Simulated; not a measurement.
## (Si,Sn): SnSi₇

A 16-atom cell of (Si,Sn) started in the diamond structure, site fractions Si 0.875, Sn 0.125, short-range order -0.14 in the first shell of the mixed sites (0 is random, a negative value favours unlike neighbours), space group Amm2 at the end, an ordered arrangement that its symmetry holds.

The mixing enthalpy is taken against the end members in the diamond type, relaxed in the same cell and mesh.

All values below come from PBE (plane waves to 420 eV, PAW). Scalar-relativistic, without spin–orbit coupling. Its k-point mesh 4×4×4, Fermi–Dirac width 0.01 eV.

```
Item                                                                                                    Value
----------------------------------------------------------  -------------------------------------------------
volume per atom                                                                                      22.15 Å³
Si–Si bonds                                                      2.399 Å on average, from 2.348 to 2.441 (24)
Si–Sn bonds                                                       2.541 Å on average, from 2.526 to 2.555 (8)
mixing enthalpy per site of the mixed sublattice                                                       86 meV
departure of the mean lattice parameter from Vegard's line  under 0.15 %, inside the noise of the relaxations
PBE gap over the mesh and listed points off it                                                        0.21 eV
```

```xyz
16
Lattice="0.0044 5.6251 5.6130 5.6174 0.0000 5.6174 5.6130 5.6251 0.0044" Properties=species:S:1:pos:R:3 pbc="T T T"
Si    -0.0006    -0.0035    -0.0006
Si     2.8065     2.8224     0.0022
Si     2.8093    -0.0035     2.8093
Sn     5.6152     2.8160     2.8109
Si     0.0022     2.8224     2.8065
Si     2.8081     5.6216     2.8081
Sn     2.8109     2.8160     5.6152
Si     5.6180     5.6216     5.6180
Si     1.4043     1.4152     1.4043
Si     4.1391     4.2889     1.3348
Si     4.2130     1.2509     4.2130
Si     7.0913     4.2889     4.2870
Si     1.3348     4.2889     4.1391
Si     4.2130     7.0403     4.2130
Si     4.2870     4.2889     7.0913
Si     7.0217     6.8760     7.0217
```
